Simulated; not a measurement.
Bader charge (e) of the atoms of the slab's upper half, from the top down, for a constructed model of the (111) surface of fcc Pt, a layer of Zn in place of the second plane (bottom of the slab: a bare face, its two planes held).

These are PBE (plane waves to 420 eV, PAW) values and carry that method's errors.

Model: 6-atom slab, 11.3 Å thick at the start, 15x15x1 mesh, Fermi-Dirac 0.1 eV, dipole correction, 2 atoms held, the rest relaxed; symmetry of the start imposed; no spin, no spin-orbit, no U. It is one candidate, not shown to be the stable structure of the face.

The atoms and their depths (Å) are Pt6 0.00, Zn5 2.06, Pt4 4.14. Give the Bader charge (e) of each.

Pt6 -0.31, Zn5 0.60, Pt4 -0.27.
